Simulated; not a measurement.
Model: beta-cristobalite SiO2(100) with geminal silanols, 2x2 cell, lowest Si atoms H-capped and held; cell 10.3 x 10.3 Å; in-plane lattice constant set by hand; about 5 Å thick over the host's atoms, 20 atoms held. These are PBE-D3(BJ) (plane waves to 420 eV, PAW) values and carry that method's errors. Sampling: 1x1x1 k points. The slab states were run without spin polarisation. Results hold for this slab, coverage and mesh. All energies are electronic energies at 0 K, without vibrations. Each state was relaxed from one prepared geometry.

One SiH2Cl2 a cell is brought to beta-cristobalite SiO2(100) with geminal silanols. Relaxed result near the molecule:

```csv
atom,x (Å),y (Å),z (Å)
O(13),0.557,1.624,4.844
O(36),1.469,-0.059,6.627
H(37),1.318,-0.182,7.579
O(40),1.473,5.222,6.666
H(41),1.323,4.977,7.598
O(44),4.026,0.707,6.734
H(45),3.119,0.356,6.535
H(49),6.512,4.543,7.335
H(51),3.138,5.660,6.621
Si(a0),3.024,2.604,8.593
Cl(a1),2.215,4.191,9.676
Cl(a2),2.537,0.891,9.644
H(a3),4.492,2.794,8.599
H(a4),2.339,2.636,7.288
```

Task: What is the adsorption energy against the free SiH2Cl2 and the slab before, and how much of it is dispersion?

Result: -0.43 eV (negative: bound); the D3 term gives -0.34 eV of it. Its closest contacts to the rest of the cell: Cl(a1)...H(41) 2.39 Å, H(a4)...H(45) 2.52 Å, H(a4)...H(41) 2.57 Å.

The cristobalite slab is an idealised model of a hydroxylated silica surface, not a relaxed bulk phase.
